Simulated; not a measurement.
Take a 20-atom supercell of KNbO3 in the cubic perovskite structure (space group Pm-3m, No. 221; a = 4.026 Å) at its relaxed geometry as the base.

(Cell as relaxed with PBE.)

Levels (PAW): PBE (420 eV, scalar-relativistic without spin-orbit coupling); PBEsol (420 eV, spin-orbit coupling left out).

Each level relaxes its own structure.

Modification: a neutral H interstitial (started 2.01 Å from the nearest host atom), atoms relaxed at fixed cell, starting from a slightly rattled geometry.

| quantity | PBE | PBEsol |
|---|---|---|
| largest displacement of a host atom from its site in the perfect cell | 0.14 Å | 0.13 Å |
| pressure | 3.9 GPa | 3.6 GPa |
| final site of the added atom | 1 O at 0.97 Å and 2 K at 2.32 Å and 2 Nb at 2.40 Å | 1 O at 0.98 Å and 2 K at 2.29 Å and 2 Nb at 2.37 Å |
| total moment of the cell | 0.0 μB | 0.0 μB |
| gap of the supercell | zero | zero |

PBE's pressure lies 0.3 GPa above PBEsol's; both put the added H on the same kind of site, bonded to one O, with slightly different distances; the two agree on the total moment of the cell and gap of the supercell. Neither level is exact; PBEsol is the comparison here, not a measurement.

The cell is small, so the values are those of an ordered compound at a high defect concentration; dilute-limit values will differ. The mesh was chosen for an insulator and is coarse for the gapless case. Starting moments died away, wholly or in part, for H interstitial (started 2.01 Å from the nearest host atom) and H interstitial (started 1.99 Å from the nearest host atom); another magnetic solution may exist. No Hubbard U is applied, and correlation can decide whether such a compound is a metal. Many cubic perovskites are stable only at high temperature; tilts and polar distortions were not tested. This is not the structure that KNbO3 has at room temperature and ambient pressure.
